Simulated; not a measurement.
Starting structure for CO on monolayer 1H MoS2, one in a 3x3 cell, started at the site 'hollow S-S-S'.

Host crystal: monolayer 1H MoS2, with a band gap (PBE, scalar-relativistic without spin-orbit coupling).

```xyz
29
Lattice="9.5540 0.0000 0.0000 -4.7770 8.2740 0.0000 0.0000 0.0000 22.5000" Properties=species:S:1:pos:R:3 pbc="T T T"
Mo     0.0000     1.8387    11.2500
Mo    -1.5923     4.5967    11.2500
Mo    -3.1847     7.3546    11.2500
Mo     3.1847     1.8387    11.2500
Mo     1.5923     4.5967    11.2500
Mo     0.0000     7.3546    11.2500
Mo     6.3693     1.8387    11.2500
Mo     4.7770     4.5967    11.2500
Mo     3.1847     7.3546    11.2500
S      1.5923     0.9193    12.8127
S      0.0000     3.6773    12.8127
S     -1.5923     6.4353    12.8127
S      4.7770     0.9193    12.8127
S      3.1847     3.6773    12.8127
S      1.5923     6.4353    12.8127
S      7.9616     0.9193    12.8127
S      6.3693     3.6773    12.8127
S      4.7770     6.4353    12.8127
S      1.5923     0.9193     9.6873
S      0.0000     3.6773     9.6873
S     -1.5923     6.4353     9.6873
S      4.7770     0.9193     9.6873
S      3.1847     3.6773     9.6873
S      1.5923     6.4353     9.6873
S      7.9616     0.9193     9.6873
S      6.3693     3.6773     9.6873
S      4.7770     6.4353     9.6873
C      0.0000     0.0000    14.1127
O      0.0000     0.0000    15.2627
```

All values below come from PBE (plane waves to 420 eV, PAW).

Slab: 29 atoms; k 2x2x1, smearing 0.01 eV, dipole-corrected; 1 atoms held, the rest relaxed; held to the part of the start's symmetry that mesh and held atoms allow; no spin, no spin-orbit, no U, no dispersion correction. Held atoms (counted from 1): 5.

Problem. Which atoms move most when this structure relaxes, how far, and what energy is gained?

Solution. the energy falls by 1.28 eV. At the end no host atom lies within bonding distance. In PBE it is, or lies within 0.03 eV of, the lowest of the starts that converged. Moves over a fifth of the largest (Å, atoms counted from 1):

```tsv
atom	Δx	Δy	Δz
C28	-0.01	0.01	2.58
O29	0.70	-0.40	2.22
```

Path of the relaxation:

```csv
step,E − E_final (eV),largest force component (eV/Å)
1,1.277,1.353
5,0.336,0.640
9,0.065,1.051
14,0.005,0.066
19,0.001,0.021
24,0.001,0.069
28,0.000,0.054
32,0.000,0.001
```
